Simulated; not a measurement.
Consider CdGeAs₂ in the chalcopyrite structure (space group I-42d, No. 122; a = 5.8735 Å, c = 11.2264 Å). Axes: x, y, z lie along a, b, c of the conventional cell.

The values are results of DFT with LDA, PAW potentials and a 420 eV plane-wave cutoff, without spin-orbit coupling, not measurements.

Now apply this change: the cell is stretched by 3.00 % along z with no lateral relaxation, atoms relaxed at fixed cell.

**Question.** Predict the stress tensor and what it implies for the stiffness.

**Answer.** Stress of the strained cell less that of the base (GPa, compression positive):
```
  -1.42    0.00    0.00
   0.00   -1.42    0.00
   0.00    0.00   -2.51
```

Then −Δσ_ii/ε with ε = 0.0300 gives secant stiffness values (nonlinear terms included at this strain): C33 ≈ 84 GPa, C13 ≈ 47 GPa and C23 ≈ 47 GPa.

As a check, the harmonic strain energy −½ V₀ Δσ:ε is 5.7 meV/atom; the computed energy rise is 5.7 meV/atom.

Stability against distortions was not tested.
